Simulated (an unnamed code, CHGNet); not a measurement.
For SnF₄ (I4/mmm, No. 139), the machine-learned potential CHGNet-r²SCAN (trained on r²SCAN data) gives:

lattice constant a: 4.074 Å
lattice parameter c: 7.828 Å

### Question
What does r²SCAN-D4 (unnamed code, plane waves, PAW) give for the same quantities?

### Answer

- lattice constant a: 4.070 Å (falls by 0.1 %)
- lattice parameter c: 7.773 Å (falls by 0.7 %)

Changes are worked out from the printed values.

Unless a cell is named, each level is at its own relaxed cell (CHGNet-r²SCAN 12.99, r²SCAN-D4 12.87 Å³/atom).

The unnamed code's density-functional and Hartree–Fock values are scalar-relativistic unless marked +SOC, with PAW data made under PBE.
